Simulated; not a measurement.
**Thickness series in SnS**

Base system: SnS in the rock salt structure (space group Fm-3m, No. 225).

```
SnS
1.0
    0.00000     2.87186     2.87186
    2.87186     0.00000     2.87186
    2.87186     2.87186     0.00000
Sn S
1 1
Direct
  0.50000   0.50000   0.50000
  0.00000   0.00000   0.00000
```

Cartesian axes are those of the cell as printed.

Free-standing slabs (2 atom(s) a layer) normal to the z axis with 15 Å of vacuum; in-plane cell held at bulk.

Level of theory: DFT with PBEsol, PAW potentials and a 420 eV plane-wave cutoff, no SOC.

Notes on the quantities. excess energy per area of both faces: slab less bulk energy over the cell's area: twice a surface energy; uncertain by up to 0.1 J/m²; band gap: uncertain: the edges found look like a band crossing or inverted bands; the base alone, whose value is an upper bound from the k-points sampled, and the true gap without SOC may be zero; layer's space group: with vacuum.

```tsv
change	excess energy per area of both faces	band gap	layer's space group
base	–	0.30 eV	–
1 layer	–	zero	P4/mmm (No. 123)
2 layers	0.20 J/m²	1.22 eV	P4/nmm (No. 129)
3 layers	0.59 J/m²	0.22 eV	P4/mmm (No. 123)
4 layers	0.25 J/m²	0.92 eV	P4/nmm (No. 129)
5 layers	0.5 J/m²	zero	P4/mmm (No. 123)
6 layers	0.28 J/m²	0.66 eV	P4/nmm (No. 129)
7 layers	0.4 J/m²	zero	P4/mmm (No. 123)
```

The excess energy carries the mismatch between the slab's and the bulk's meshes. The atoms were relaxed within the symmetry of the cut slab. Even slabs could so pair their layers into bilayers, while odd slabs kept a mirror plane through the middle layer and could not pair them all; the odd-even swing in energy and gap goes with this, and odd slabs free to break the mirror may end lower. No phonon test of stability was made. The final runs are not spin-polarised. Gaps under 0.05 eV, about the width of the smearing, are given as zero. The zero or small gap of SnS can change with the level of theory.
